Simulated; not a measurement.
Consider BN in the h-BN type structure (space group P6_3/mmc, No. 194; layered, stacked along the Cartesian z axis).

```
BN
1.0
    2.50580     0.00000     0.00000
   -1.25290     2.17009     0.00000
    0.00000     0.00000     6.61621
B N
2 2
Direct
  0.33333   0.66667   0.25000
  0.66667   0.33333   0.75000
  0.33333   0.66667   0.75000
  0.66667   0.33333   0.25000
```

Cartesian axes are those of the cell as printed.

All numbers come from PBE-D3(BJ)/PAW, no SOC, earlier PAW set.

Before the change:

| Property | Result |
|---|---|
| Band gap | 4.24 eV |
| Pressure | -0.1 kbar |
| Smallest direct gap | 4.64 eV |

Modification: uniaxial strain ε_yy = −5.33 %, all other strain components held at zero, atoms relaxed at fixed cell.

**Question.** What happens to the largest internal atomic displacement?

**Answer.** The largest internal atomic displacement amounts to 0.067 Å.

**Question.** What happens to the band gap?

**Answer.** The band gap drops by 0.05 eV, from 4.24 eV to 4.19 eV.

**Question.** How does this affect the pressure?

**Answer.** The pressure (mean of the normal stresses, compression positive) goes up by 223.03 kbar, from -0.1 kbar to 223.0 kbar.

**Question.** Predict the new smallest direct gap.

**Answer.** The smallest direct gap rises by 0.04 eV to 4.68 eV.

Stability against distortions was not tested.
